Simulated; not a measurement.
Symmetric slabs, relaxed from ideal cuts in 1x1 cells, of elemental solids: surface energy (J/m²) by functional, in the program (plane waves, PAW). All structures are PBE's; the other columns are single points with references at the same level. No spin-orbit coupling, Hubbard U or dispersion. The rows are a random draw from the class, without slabs that broke up, higher cuts of a face and adsorbates that left their site.

| system | PBE (J/m²) | r2SCAN (J/m²) |
|---|---|---|
| bcc Mo (322), ideal cut with outer spacing 0.38 Å | 3.02 | 3.24 |
| tetragonal indium (101), ideal cut with outer spacing 2.76 Å | 0.31 | 0.37 |
| fcc Al (321), ideal cut with outer spacing 0.54 Å | 0.97 | 1.11 |
| fcc Cu (110), ideal cut with outer spacing 1.28 Å | 1.55 | 1.80 |
| bcc W (210), ideal cut with outer spacing 0.71 Å | 3.73 | 4.05 |
| hcp Ru (31-41), ideal cut with outer spacing 0.11 Å | 3.25 | ? |
| fcc Pt (110), ideal cut with outer spacing 1.40 Å | 1.90 | 2.11 |
| hcp Ru (30-32), ideal cut with outer spacing 0.74 Å | 3.01 | 3.24 |

Q: Fit a straight line y = a·x + b by least squares to the 7 complete rows (x: PBE (J/m²); y: r2SCAN (J/m²)).

A: the means are x̄ = 2.0700 and ȳ = 2.2743; Σ(x − x̄)² = 9.1486 and Σ(x − x̄)(y − ȳ) = 9.6797, so a = 1.058 and b = ȳ − a·x̄ = 0.084. The largest residual is 0.076.

Q: What does the line predict for the withheld row, hcp Ru (31-41), ideal cut with outer spacing 0.11 Å, and what did the calculation give?

A: the line gives 3.52; the calculation gave 3.49, a miss of -0.03, of the size of the fitted rows' scatter and rounding.

The program is a code for electronic structure.
